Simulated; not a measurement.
# Al, response to strain

Consider Al in the fcc (Cu type) structure (space group Fm-3m, No. 225; a = 4.041 Å; relaxed with 0.1 eV smearing). Axes: x, y, z lie along the cube axes.

Strains are applied to the cell and any free atomic positions relax; under biaxial strain the out-of-plane vector relaxes too.

The values are results of PBE (PAW, no spin-orbit coupling), not measurements.

Candidates:
(a) biaxial strain +0.42 %, plane normal [111], relaxed out of plane
(b) biaxial strain +0.83 %, plane normal [111], relaxed out of plane
(c) biaxial strain −2.08 %, plane normal [111], relaxed out of plane
(d) biaxial strain +2.50 %, plane normal [111], relaxed out of plane

Notes on the quantities. in-plane stress: mean in-plane stress (compression positive).

Problem. Order them by in-plane stress, highest first.

Solution. (c) biaxial strain −2.08 %, plane normal [111], relaxed out of plane (+2.9 GPa), (a) biaxial strain +0.42 %, plane normal [111], relaxed out of plane (-0.5 GPa), (b) biaxial strain +0.83 %, plane normal [111], relaxed out of plane (-0.9 GPa), (d) biaxial strain +2.50 %, plane normal [111], relaxed out of plane (-2.5 GPa)

Stability against distortions was not tested.
